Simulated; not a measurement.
## I on the Se site (monolayer 1H MoSe2 host)

Computed with PBE, PAW (plane waves to 420 eV). Set-up: 48-site cell; 3×3×1 Γ-centred k-points; start: the Se site; no spin–orbit coupling; finite-size errors of tenths of an eV.

Neighbours after relaxation, in Å: of the I atom: Mo 2.81, Mo 2.81, Mo 2.96.

```csv
charge,moment (μB),point group,largest move off a lattice site (Å)
0,1.0,Cs,0.46
```

Point groups are those of the whole cell at tolerances of 0.03 and 0.1 Å ("near" where only the looser one holds); none is given for unsettled states.

All states together cost very roughly 6 core-hours.
